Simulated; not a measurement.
Where the default PAW files enter, the runs use the earlier of the program's two default sets.

## Evanescent states of BN (P6_3/mmc, 4 atoms a cell, 9.0 Å³ an atom) along the normal of (001)

Method: r2SCAN (plane waves, PAW).

The crystal is layered, with boron above boron in neighbouring layers; this isn't the usual stacking of hexagonal BN, which has boron above nitrogen and the same space group. No gap correction and no spin-orbit coupling.

Energies count from the valence-band top; κ is the least over a 18×18 mesh across the current.

```json
[
 {"E (eV)": "0.10", "κ (1/Å)": "0.382", "where": "off Γ"},
 {"E (eV)": "0.30", "κ (1/Å)": "0.459", "where": "Γ"},
 {"E (eV)": "0.50", "κ (1/Å)": "0.458", "where": "Γ"},
 {"E (eV)": "0.70", "κ (1/Å)": "0.456", "where": "Γ"},
 {"E (eV)": "0.90", "κ (1/Å)": "0.453", "where": "Γ"},
 {"E (eV)": "1.10", "κ (1/Å)": "___", "where": "Γ"},
 {"E (eV)": "1.30", "κ (1/Å)": "___", "where": "Γ"},
 {"E (eV)": "1.50", "κ (1/Å)": "___", "where": "Γ"},
 {"E (eV)": "1.70", "κ (1/Å)": "___", "where": "Γ"},
 {"E (eV)": "1.90", "κ (1/Å)": "___", "where": "Γ"},
 {"E (eV)": "2.10", "κ (1/Å)": "___", "where": "Γ"},
 {"E (eV)": "2.30", "κ (1/Å)": "___", "where": "Γ"},
 {"E (eV)": "2.50", "κ (1/Å)": "___", "where": "Γ"},
 {"E (eV)": "2.70", "κ (1/Å)": "___", "where": "Γ"},
 {"E (eV)": "2.90", "κ (1/Å)": "___", "where": "Γ"},
 {"E (eV)": "3.10", "κ (1/Å)": "___", "where": "Γ"},
 {"E (eV)": "3.30", "κ (1/Å)": "0.365", "where": "Γ"},
 {"E (eV)": "3.50", "κ (1/Å)": "0.352", "where": "Γ"},
 {"E (eV)": "3.70", "κ (1/Å)": "0.306", "where": "off Γ"},
 {"E (eV)": "3.90", "κ (1/Å)": "0.238", "where": "off Γ"},
 {"E (eV)": "4.10", "κ (1/Å)": "0.137", "where": "off Γ"}
]
```

### Question
Some entries are withheld; supply them.

### Answer

- 1.10, κ (1/Å): 0.450
- 1.30, κ (1/Å): 0.446
- 1.50, κ (1/Å): 0.441
- 1.70, κ (1/Å): 0.435
- 1.90, κ (1/Å): 0.429
- 2.10, κ (1/Å): 0.423
- 2.30, κ (1/Å): 0.415
- 2.50, κ (1/Å): 0.407
- 2.70, κ (1/Å): 0.398
- 2.90, κ (1/Å): 0.388
- 3.10, κ (1/Å): 0.377
